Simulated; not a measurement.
## Point defects in BeO

Base system: a 16-atom supercell of BeO in the wurtzite structure (space group P6_3mc, No. 186; a = 2.690 Å, c = 4.370 Å) at its relaxed geometry.

One neutral defect a cell, atoms relaxed at fixed cell.

Computed with r2SCAN (PAW; 500 eV plane waves; no spin-orbit coupling).

```tsv
change	largest displacement of a host atom from its site in the perfect cell	pressure
perfect supercell	–	0.0 GPa
Ho on a Be site	[?]	[?]
O vacancy, symmetric start	0.03 Å	-3.2 GPa
Be interstitial (started 1.65 Å from the nearest host atom)	[?]	26.2 GPa
```

Question: Complete the table.

Answer: 
- Ho on a Be site, largest displacement of a host atom from its site in the perfect cell: 0.59 Å
- Ho on a Be site, pressure: 44.8 GPa
- Be interstitial (started 1.65 Å from the nearest host atom), largest displacement of a host atom from its site in the perfect cell: 0.23 Å

The magnetic state is the one reached from the starting moments; the real material's order can differ, and small cells can't hold many antiferromagnetic ones. The 4f electrons are in the valence with no U and their state was not checked, so volumes and moments can be off. The cell is small, so the values are those of an ordered compound at a high defect concentration; dilute-limit values will differ. Defects with a symmetric start kept the site's symmetry and may sit on a saddle; the others started slightly shaken. Starting moments died away, wholly or in part, for O vacancy and Be interstitial (started 1.65 Å from the nearest host atom); another magnetic solution may exist. No Hubbard U is applied, and correlation can decide whether such a compound is a metal.
